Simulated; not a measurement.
Worked example: self-consistent single point of SiS2 (I-42d, 6 atoms in the cell) in the unnamed code.

Level of theory: PBEsol, default PAW files made with PBE (plane waves; the unnamed code).

The change in words: lattice scaled by 0.97. Reference geometry:
```yaml
crystal:
  lattice:
    - [-2.71000, 2.71000, 4.35900]
    - [2.71000, -2.71000, 4.35900]
    - [2.71000, 2.71000, -4.35900]
  atoms:
    - { symbol: S, position: [0.37500, 0.35220, 0.47720] }
    - { symbol: S, position: [0.64780, 0.12500, 0.02280] }
    - { symbol: S, position: [0.87500, 0.89780, 0.52280] }
    - { symbol: S, position: [0.10220, 0.62500, 0.97720] }
    - { symbol: Si, position: [0.00000, 0.00000, 0.00000] }
    - { symbol: Si, position: [0.75000, 0.25000, 0.50000] }
```

Reference input (self-consistent single point, DFT, PBEsol, plane waves, default PAW files made with PBE): kpoints.mp_grid.grid = 5 5 5; hamiltonian.xc = pbesol; hamiltonian.pseudopotentials = {kind: paw} (the program's default PAW files); scf.occupations.method = fermi_dirac; scf.occupations.width = 0.1 eV. This run's input differs from it in these lines:

```diff
@@ -3,5 +3,5 @@
   lattice:
-    - [-2.71000000, 2.71000000, 4.35900000]
-    - [2.71000000, -2.71000000, 4.35900000]
-    - [2.71000000, 2.71000000, -4.35900000]
+    - [-2.62870000, 2.62870000, 4.22823000]
+    - [2.62870000, -2.62870000, 4.22823000]
+    - [2.62870000, 2.62870000, -4.22823000]
   atoms:
```

Log, with long lists cut:

```
SCF iter   1: F=—  HF=-4786.084322 eV  |F-HF|=—  |Δ(HF+E_count)|=         —  Δρ=3.94e-3  dr2=2.41e-2  ethr=1.77e-3  ⟨swp⟩=7.6  Hψ=2467  notcnv=0
all-band conjugate gradients solve this SCF's bands
preconditioner: auto → none
SCF iter   2: F=—  HF=-4786.075456 eV  |F-HF|=—  |Δ(HF+E_count)|=   8.87e-3  Δρ=1.30e-3  dr2=1.65e-3  ethr=7.53e-5  ⟨swp⟩=2.5  Hψ=803  notcnv=0
SCF iter   3: F=—  HF=-4786.076057 eV  |F-HF|=—  |Δ(HF+E_count)|=   6.01e-4  Δρ=5.18e-4  dr2=2.36e-4  ethr=5.15e-6  ⟨swp⟩=2.3  Hψ=686  notcnv=0
SCF iter   4: F=—  HF=-4786.076231 eV  |F-HF|=—  |Δ(HF+E_count)|=   1.74e-4  Δρ=1.33e-4  dr2=2.18e-5  ethr=7.39e-7  ⟨swp⟩=2.2  Hψ=577  notcnv=0
SCF iter   5: F=—  HF=-4786.076241 eV  |F-HF|=—  |Δ(HF+E_count)|=   9.89e-6  Δρ=4.28e-5  dr2=1.14e-6  ethr=6.81e-8  ⟨swp⟩=2.0  Hψ=593  notcnv=0
SCF iter   6: F=-4786.076242 eV  HF=-4786.076242 eV  |F-HF|=2.12e-8  |Δ(HF+E_count)|=   1.51e-6  Δρ=5.86e-6  dr2=2.31e-8  ethr=3.13e-10  ⟨swp⟩=8.1  Hψ=2008  notcnv=0
SCF 1 converged in 6 iterations: F = -4786.076242 eV  dr2 = 2.31e-8
Free energy (F): -4786.076242 eV
Internal energy: -4786.076242 eV  (E = F + TS)
E sigma→0 (E₀):  -4786.076242 eV
Entropy (-TS):   -0.000000 eV (-0.000 meV/atom)
Fermi energy:    6.446188 eV
--- Forces (eV/Å), atoms counted from 1 ---
  atom   1  S      1.37254252     0.00000000     0.00000000
  atom   2  S     -0.00000000    -1.37254252    -0.00000000
  atom   3  S     -1.37254252    -0.00000000     0.00000000
  atom   4  S     -0.00000000     1.37254252    -0.00000000
  atom   5  Si    -0.00000000     0.00000000    -0.00000000
  atom   6  Si    -0.00000000     0.00000000    -0.00000000
--- Stress (GPa, compression-positive) ---
       11.741866       0.000000       0.000000
        0.000000      11.741866       0.000000
        0.000000       0.000000       8.866272
  P = ⅓ Tr σ = 10.7833 GPa (107.833 kbar)
  The stress holds the Pulay correction. Without it, at fixed plane waves, as pw.x and ABINIT print it: P = 10.7682 GPa
```

The run converged in 6 iterations. Against the reference run the free energy goes up by 65.4 meV/atom, the pressure goes from 1.19 to 10.78 GPa, the largest force goes from 0.177 to 1.373 eV/Å and the gap on the mesh goes from 2.915 to 2.738 eV.

The starting cell comes from a database of published, mostly measured structures (it also holds non-ambient and calculated ones), without a prior relaxation at this level. For this run, on top of that: lattice scaled by 0.97. Forces in this geometry exceed 1 eV/Å. The unnamed code's pressure includes its estimate of the finite-basis (Pulay) stress.

Keys are those of the unnamed code.
